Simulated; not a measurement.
Take ZrSiS (space group P4/nmm, No. 129; a = 3.519 Å, c = 8.029 Å) as the base.

The values are results of PBEsol (PAW, scalar-relativistic without spin-orbit coupling), not measurements.

Before the change:

Shortest interatomic distance: 248.8 pm
Band gap: zero

It is then changed as follows: cell and atoms relaxed at a pressure of 0.3 GPa.

Task: Estimate the effect on the shortest interatomic distance and band gap.

Result: The shortest interatomic distance stays essentially unchanged (248.8 pm against 248.7 pm); the band gap remains zero.

Load acts through the strain it causes; cell and atoms are relaxed under it. Stability against distortions was not tested. All final runs are without spin polarisation. The zero gap is expected: ZrSiS is a nodal-line semimetal.
